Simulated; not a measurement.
Abridged output:

```
Relaxation: its limit of steps is 30 (relax.max_steps)
Pseudopotential: Pb, paw, valence charge 14
Pseudopotential: Ti, paw, valence charge 12
Pseudopotential: O, paw, valence charge 6
Crystal: 5 atoms, lattice volume = 60.932 Å³
Basis set: ecut = 500 eV, 1551 PW (Γ), exchange–correlation on 120×120×120 points (64 copies of the dense FFT grid, shifted against one another)
Bands: 28, of which v1, the nominal top of the filled ones, is band 22 counted from 1 (21 counted from 0)
Symmetry: 48 space group operations
k-points: 84 of 1728
Functional: x = r2scan, c = r2scan; τ floored in thin density (d = 2e-4 eV/Å³)
SCF iter   1: F=—  HF=-16127.560544 eV  |F-HF|=—  |Δ(HF+E_count)|=         —  Δρ=2.36e-2  dr2=2.52e-1  dr2_τ=1.81e-1  ethr=1.77e-3  ⟨swp⟩=7.1  Hψ=11619  notcnv=0
SCF iter   2: F=—  HF=-16127.641828 eV  |F-HF|=—  |Δ(HF+E_count)|=   8.13e-2  Δρ=1.08e-2  dr2=8.93e-2  dr2_τ=2.51e-3  ethr=5.65e-4  ⟨swp⟩=3.4  Hψ=5127  notcnv=0  defer=67
SCF 1 converged in 10 iterations: F = -16127.620920 eV  dr2 = 3.77e-10
relax step   1: F+E_penalty+E_count = -16127.62091995 eV  Δ(F+E_penalty+E_count) = +0.000e0 eV  max|allowed force component| = 8.562e-29 eV/Å  Δτ_max = 0.0000 Å  (10 SCF iters, accepted)
Crystal: 5 atoms, lattice volume = 60.932 Å³
SCF iter   1: F=—  HF=-16127.620920 eV  |F-HF|=—  |Δ(HF+E_count)|=         —  Δρ=7.13e-7  dr2=3.77e-10  dr2_τ=1.81e-11  ethr=1.00e-12  ⟨swp⟩=2.0  Hψ=13505  notcnv=0  defer=65
SCF iter   2: F=-16127.620920 eV  HF=-16127.620920 eV  |F-HF|=1.27e-11  |Δ(HF+E_count)|=  1.27e-11  Δρ=2.97e-7  dr2=4.08e-11  dr2_τ=9.23e-12  ethr=1.00e-12  ⟨swp⟩=4.1  Hψ=7060  notcnv=0
SCF 2 converged in 2 iterations: F = -16127.620920 eV  dr2 = 4.08e-11
SCF converged after 2 iterations
Free energy (F): -16127.620920 eV
Internal energy: -16127.614258 eV  (E = F + TS)
E sigma→0 (E₀):  -16127.617589 eV
Entropy (-TS):   -0.006662 eV (-1.332 meV/atom)
Fermi energy:    13.973468 eV
--- Forces (eV/Å), atoms counted from 1 ---
  atom   1  Pb    -0.00000000     0.00000000     0.00000000
  atom   2  Ti     0.00000000    -0.00000000     0.00000000
  atom   3  O      0.00000000     0.00000000     0.00000000
  atom   4  O      0.00000000    -0.00000000     0.00000000
  atom   5  O      0.00000000    -0.00000000    -0.00000000
--- Stress (GPa, compression-positive) ---
       -1.499331       0.000000      -0.000000
       -0.000000      -1.499331       0.000000
        0.000000       0.000000      -1.499331
  P = ⅓ Tr σ = -1.4993 GPa (-14.993 kbar)
--- Relaxed structure (1 steps of the walk, 1 accepted, 0 SCFs on fresh bases) ---
  atoms:
    - { symbol: Pb, position: [0.0, 0.0, 0.0] }
    - { symbol: Ti, position: [0.49999999999999994, 0.49999999999999994, 0.49999999999999994] }
    - { symbol: O, position: [0.0, 0.49999999999999994, 0.49999999999999994] }
    - { symbol: O, position: [0.49999999999999994, 0.49999999999999994, 0.0] }
    - { symbol: O, position: [0.49999999999999994, 0.0, 0.49999999999999994] }
```

What was computed, and what are the main results?

PbTiO3, 5 atoms in the cell, with DFT with r2SCAN, PAW potentials and a 500 eV plane-wave cutoff, spin-orbit coupling left out. The last SCF converged to F = -16127.620920 eV, or -3225.5242 eV per atom. The total energy compares only with runs of the same code, potentials and settings.

Charged cell with a jellium background: band edges are those of the host's band count, energies are not comparable with the neutral cell, and many-body gap narrowing is missing. Spin-orbit coupling, missing from the scalar runs, can matter with Pb. Whether these cells are dynamically stable was not tested. The final runs are not spin-polarised. The cell was made from PbTiO3 in the cubic perovskite structure (space group Pm-3m, No. 221) by this change: electrons 1.0×10^22 cm⁻³. Many cubic perovskites are stable only at high temperature; tilts and polar distortions were not tested. This is not the structure that PbTiO3 has at room temperature and ambient pressure.

Keys are those of the program.
